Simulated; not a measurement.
The parent structure is InP in the zinc blende structure (space group F-43m, No. 216; a = 5.959 Å). Axes: x, y, z lie along the cube axes.

Computed with PBE (plane waves to 420 eV, PAW, spin-orbit coupling left out).

Strains are applied to the cell and any free atomic positions relax; under biaxial strain the out-of-plane vector relaxes too.

One change was made to it. Results:

```tsv
quantity	base	after
valley order (the lowest conduction-band minima on the path, energy above the VBM, named in the base's zone)	Γ 0.44 eV; L along ⟨111⟩ 1.38 eV; X along ⟨100⟩ 1.85 eV	Γ 0.64 eV; L along ⟨111⟩ 1.47 eV; X along ⟨100⟩ 1.79 eV
electron mass	0.037 mₑ (at Γ)	0.051 mₑ (at Γ)
energy relative to the base (free energy F)	0 meV/atom	+6.8 meV/atom
```

Name the change that was made.
A) isotropic strain −1.21 %
B) biaxial strain −0.72 %, plane normal [001], relaxed out of plane
C) biaxial strain −4.66 %, plane normal [001], relaxed out of plane
D) isotropic strain −1.36 %

A, isotropic strain −1.21 %. For comparison, the valley order in the other runs: isotropic strain −1.36 % gives Γ 0.67 eV; L along ⟨111⟩ 1.48 eV; X along ⟨100⟩ 1.78 eV; biaxial strain −4.66 %, plane normal [001], relaxed out of plane gives Γ 0.49 eV; L along [111] 1.19 eV; X along [010] 1.44 eV; X along [001] 1.99 eV; biaxial strain −0.72 %, plane normal [001], relaxed out of plane gives Γ 0.46 eV; L along [111] 1.37 eV; X along [010] 1.79 eV; X along [001] 1.87 eV.

The levels and masses belong to the bands next to the band gap. Masses are band curvatures over ±0.01 Å⁻¹ around the edge. Stability against distortions was not tested.

The program is a first-principles code.
